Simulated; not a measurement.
zinc blende CdTe, (111) cell, strained to HgSe (held in plane at the lattice of HgSe): strain -5.43 and -5.43 % in plane, +4.30 % along the normal after relaxing.

```yaml
crystal:
  lattice:
    - [4.42679, 0.00000, 0.00000]
    - [-2.21340, 3.83371, 0.00000]
    - [0.00000, 0.00000, 11.95947]
  atoms:
    - { symbol: Cd, position: [0.00000, 0.00000, 0.00647] }
    - { symbol: Te, position: [0.00000, 0.00000, 0.24353] }
    - { symbol: Cd, position: [0.33333, 0.66667, 0.33980] }
    - { symbol: Te, position: [0.33333, 0.66667, 0.57686] }
    - { symbol: Cd, position: [0.66667, 0.33333, 0.67314] }
    - { symbol: Te, position: [0.66667, 0.33333, 0.91020] }
```

Methods: PBE (plane waves to 420 eV, PAW); r2SCAN (plane waves to 500 eV, PAW); HSE06 (plane waves to 420 eV, PAW). Geometries and values that name no level are of the first. Spin–orbit coupling is left out; with elements this heavy it can move edges by tenths of an eV. Its k-point mesh 9×9×3, Fermi–Dirac width 0.01 eV. HSE06 ran on meshes of its own (6×6×2); its edges and gaps are taken over the mesh and over extra points off it, mostly where PBE has its edges.

All levels ran on one geometry.

| level | mesh | gap (eV) | valence edge over the mean potential (eV) | conduction edge (eV) |
|---|---|---|---|---|
| PBE | 9×9×3 | 0.45 | 0.48 | 0.93 |
| r2SCAN | 9×9×3 | 0.92 | 0.24 | 1.16 |
| HSE06 | 6×6×2 | 1.27 | 0.01 | 1.28 |
